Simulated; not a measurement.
## Cubic perovskite TlCdF3

The numbers are results of LDA+SOC (plane waves, PAW), not measurements.

Run with plane-wave cutoff 520 eV, 8×8×8 k mesh, Fermi–Dirac smearing 0.01 eV, PAW data made under PBE.

Cell: measured lattice: a = 4.400 Å, b = 4.400 Å, c = 4.400 Å, α = 90.00°, β = 90.00°, γ = 90.00°.

| Property | Value |
|---|---|
| band gap | 3.42 eV (indirect) |
| smallest direct gap on the k points sampled | 3.92 eV |
| direct gap at Γ | 6.26 eV |

Note: cell and atoms aren't relaxed at this level (pressure -3.9 GPa).

The computed numbers hold no vibrational or temperature effects.

The result took roughly 90 core-seconds.

The program is a quantum-chemistry and plane-wave code.
